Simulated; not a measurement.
Short convergence ladders for the (001) slab of Sb (cut from a parent of space group no. 221, simple cubic, not antimony's rhombohedral ground state; 4 atoms in the cell)

```
CELL_PARAMETERS angstrom
      3.07409     0.00000     0.00000
      0.00000     3.07409     0.00000
      0.00000     0.00000    23.22219
ATOMIC_POSITIONS crystal
  Sb 0.00000 0.00000 0.30144
  Sb 0.00000 0.00000 0.43381
  Sb 0.00000 0.00000 0.56619
  Sb 0.00000 0.00000 0.69856
```

Base method: PBEsol, default PAW files made with PBE (plane waves).

Base settings: basis.ecutwfc = 420 eV; kpoints.mp_grid.grid = 10 10 1; hamiltonian.xc = pbesol; hamiltonian.pseudopotentials = {kind: paw} (the program's default PAW files); scf.occupations.method = gaussian; scf.occupations.width = 0.1 eV.

The count of work is k-points × plane waves × bands × iterations; it is no time. 

**The vacuum**

The mesh has one k-point along the surface normal, too few once the slab's periodic images interact. At 3.0 Å the gap is close to the spacing of the layers (3.07 Å), so the images should bind and the energy should lie below the last step's. The positive energies at the smallest vacuums are thus an artefact of this mesh, and the vacuums found sufficient below hold for this mesh only.

The mesh stays at the base's, so the ladder's end is converged at best in this setting alone.

Only quantities that move along the ladder and can be compared are tabulated.

```tsv
vacuum between outermost atoms (Å)	free energy less the last step's (meV/atom)	largest difference of a force vector from the last step's (eV/Å)	count of work / last
3.0	43.11	0.547	0.36
4.0	6.82	0.183	0.38
5.0	0.23	0.084	0.36
6.0	-1.46	0.010	0.39
7.0	-1.29	0.005	0.42
8.0	-0.68	0.002	0.44
10.0	-0.11	0.000	0.49
12.0	-0.02	0.000	0.54
14.0	-0.01	0.000	0.59
17.0	0.00	0.000	0.67
20.0	0.00	0.000	0.74
25.0	0.00	0.000	0.87
30.0	0.00	0.000	1.0
```

Smallest vacuum between outermost atoms (Å) that holds the forces within 0.02 eV/Å of the last step, with all finer ones: 6.0, at 0.39 of the last step's count of work; the step before is off by 0.084 eV/Å.

Smallest vacuum between outermost atoms (Å) that holds the free energy within 5 meV/atom of the last step, with all finer ones: 5.0, at 0.36 of the last step's count of work; the step before is off by 6.8 meV/atom.

**The depth of the slab**

On a (001) slab of Sb (cut from a parent of space group no. 221; 1 atoms in the cell), and deeper slabs.

Surface energy = (E_slab − N e_bulk)/2A, with e_bulk from the bulk crystal on its finest mesh (286 k-points); errors per atom of slab and bulk, whose meshes differ, grow with N.

The mesh stays at the base's, so the ladder's end is converged at best in this setting alone.

Only quantities that move along the ladder and can be compared are tabulated.

| atoms | unrelaxed surface energy (J/m²) | count of work / last |
|---|---|---|
| 1 | 0.589 | 0.054 |
| 2 | 0.420 | 0.090 |
| 3 | 0.407 | 0.20 |
| 4 | 0.389 | 0.27 |
| 5 | 0.431 | 0.38 |
| 6 | 0.386 | 0.51 |
| 8 | 0.393 | 0.82 |
| 9 | 0.382 | 1.0 |

Smallest size that holds the unrelaxed surface energy within 0.1 J/m² of the last step, with all finer ones: 2, at 0.090 of the last step's count of work; the step before is off by 0.21 J/m².

On the base run: the starting cell comes from a database of computed structures (which also holds hypothetical and non-ambient phases and stackings), without a prior relaxation at this level. The slab is cut from that crystal, and its faces are unrelaxed. Its lattice was rescaled by up to half a per cent.

Left out of this page: 1 run of the series outside the window shown, repeating another row's setting, or not comparable.

Keys are those of the program.
